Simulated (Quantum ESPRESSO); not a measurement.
# Quantum ESPRESSO run on BaO (Fm-3m, 2 atoms in the cell): self-consistent single point

Level of theory: PBE, PseudoDojo standard norm-conserving (PBE) pseudopotentials (plane waves; Quantum ESPRESSO).

The input file:

```fortran
&control
   calculation = 'scf'
   prefix = 'bao'
   outdir = './work'
   pseudo_dir = './'
   tprnfor = .true.
   tstress = .true.
/
&system
   ibrav = 0
   nat = 2
   ntyp = 2
   ecutwfc = 85
   occupations = 'smearing'
   smearing = 'fd'
   degauss = 0.0036749
/
&electrons
   conv_thr = 1.0d-10
/
ATOMIC_SPECIES
Ba   137.3270  Ba.upf
O     15.9990  O.upf
ATOMIC_POSITIONS bohr
Ba    0.0000000000    0.0000000000    0.0000000000
O     5.2188377411    5.2188377411    5.2188377411
K_POINTS automatic
8 8 8  0 0 0
CELL_PARAMETERS angstrom
   0.0000000000     2.7616900000     2.7616900000
   2.7616900000     0.0000000000     2.7616900000
   2.7616900000     2.7616900000     0.0000000000
```

Output (repeated stretches shortened):

```
     Message from routine setup:
     using ibrav=0 with symmetry is DISCOURAGED, use correct ibrav instead
     G-vector sticks info
     --------------------
     sticks:   dense  smooth     PW     G-vecs:    dense   smooth      PW
     Sum        1285    1285    379                30155    30155    4813

     bravais-lattice index     =            0
     lattice parameter (alat)  =       7.3806  a.u.
     unit-cell volume          =     284.2833 (a.u.)^3
     number of atoms/cell      =            2
     number of atomic types    =            2
     number of electrons       =        16.00
     number of Kohn-Sham states=           12
     kinetic-energy cutoff     =      85.0000  Ry
     charge density cutoff     =     340.0000  Ry
     scf convergence threshold =      1.0E-10
     mixing beta               =       0.7000
     number of iterations used =            8  plain     mixing
     Exchange-correlation= PBE
                           (   1   4   3   4   0   0   0)

     crystal axes: (cart. coord. in units of alat)
               a(1) = (   0.000000   0.707107   0.707107 )
               a(2) = (   0.707107   0.000000   0.707107 )
               a(3) = (   0.707107   0.707107   0.000000 )

     reciprocal axes: (cart. coord. in units 2 pi/alat)
               b(1) = ( -0.707107  0.707107  0.707107 )
               b(2) = (  0.707107 -0.707107  0.707107 )
               b(3) = (  0.707107  0.707107 -0.707107 )

     ./Ba.upf
     Pseudo is Norm-conserving + core correction, Zval = 10.0
     Using radial grid of 1950 points,  8 beta functions with:

     ./O.upf
     Pseudo is Norm-conserving + core correction, Zval =  6.0
     Using radial grid of  936 points,  5 beta functions with:

     atomic species   valence    mass     pseudopotential
     Ba               10.00   137.32700     Ba( 1.00)
     O                 6.00    15.99900     O ( 1.00)

     48 Sym. Ops., with inversion, found

   Cartesian axes

     site n.     atom                  positions (alat units)
         1        Ba     tau(   1) = (   0.0000000   0.0000000   0.0000000  )
         2        O      tau(   2) = (   0.7071068   0.7071068   0.7071068  )

     number of k points=    29  Fermi-Dirac smearing, width (Ry)=  0.0037
                       cart. coord. in units 2pi/alat
        k(    1) = (   0.0000000   0.0000000   0.0000000), wk =   0.0039062
        k(    2) = (   0.0883883   0.0883883  -0.0883883), wk =   0.0312500
        k(    3) = (   0.1767767   0.1767767  -0.1767767), wk =   0.0312500
   [... 26 lines left out ...]

     Dense  grid:    30155 G-vectors     FFT dimensions: (  45,  45,  45)

     Initial potential from superposition of free atoms

     starting charge      15.9834, renormalised to      16.0000

     Self-consistent Calculation

     iteration #  1     ecut=    85.00 Ry     beta= 0.70
     Davidson diagonalization with overlap
     ethr =  1.00E-02,  avg # of iterations =  6.5

     total energy              =     -88.90180278 Ry
     estimated scf accuracy    <       0.71648279 Ry

     iteration #  2     ecut=    85.00 Ry     beta= 0.70
     Davidson diagonalization with overlap
     ethr =  4.48E-03,  avg # of iterations =  2.8

     total energy              =     -88.62788078 Ry
     estimated scf accuracy    <       3.53694317 Ry

     iteration #  3     ecut=    85.00 Ry     beta= 0.70
     Davidson diagonalization with overlap
     ethr =  4.48E-03,  avg # of iterations =  2.5

     total energy              =     -89.29035298 Ry
     estimated scf accuracy    <       0.04365894 Ry

   [... 16 blocks of this kind left out ...]

     iteration # 20     ecut=    85.00 Ry     beta= 0.70
     Davidson diagonalization with overlap
     ethr =  1.54E-11,  avg # of iterations =  1.2

     total energy              =     -89.28322494 Ry
     estimated scf accuracy    <          1.2E-09 Ry

     iteration # 21     ecut=    85.00 Ry     beta= 0.70
     Davidson diagonalization with overlap
     ethr =  7.45E-12,  avg # of iterations =  2.0

     End of self-consistent calculation

          k = 0.0000 0.0000 0.0000 (  3719 PWs)   bands (ev):

   -17.0715  -6.2418  -1.5626  -1.5626  -1.5626   8.2909   8.2909   8.2909
    12.4027  13.5131  13.5131  13.5131

          k = 0.0884 0.0884-0.0884 (  3773 PWs)   bands (ev):

   -17.0341  -6.3509  -1.6005  -1.5810  -1.5810   7.9831   8.1114   8.1114
    13.0181  13.3193  13.7770  13.7770

   [... 27 blocks of this kind left out ...]

     the Fermi energy is     9.8357 ev

!    total energy              =     -89.28322494 Ry
     estimated scf accuracy    <          6.1E-11 Ry
     smearing contrib. (-TS)   =      -0.00000000 Ry
     internal energy E=F+TS    =     -89.28322494 Ry

     The total energy is F=E-TS. E is the sum of the following terms:
     one-electron contribution =      -9.75917790 Ry
     hartree contribution      =      14.41224869 Ry
     xc contribution           =     -21.66836696 Ry
     ewald contribution        =     -72.26792877 Ry

     convergence has been achieved in  21 iterations

     Forces acting on atoms (cartesian axes, Ry/au):

     atom    1 type  1   force =    -0.00000000   -0.00000000    0.00000000
     atom    2 type  2   force =    -0.00000000    0.00000000    0.00000000

     Total force =     0.000000     Total SCF correction =     0.000000

          total   stress  (Ry/bohr**3)                   (kbar)     P=       17.95
   0.00012204   0.00000000   0.00000000           17.95        0.00        0.00
   0.00000000   0.00012204   0.00000000            0.00       17.95        0.00
   0.00000000   0.00000000   0.00012204            0.00        0.00       17.95

   JOB DONE.
```

The run converged in 21 iterations.

The starting cell has typed, rounded lattice constants, without a prior relaxation at this level. Its lattice was rescaled by up to half a per cent.

Cost on one core of a shared machine: roughly 60 s.
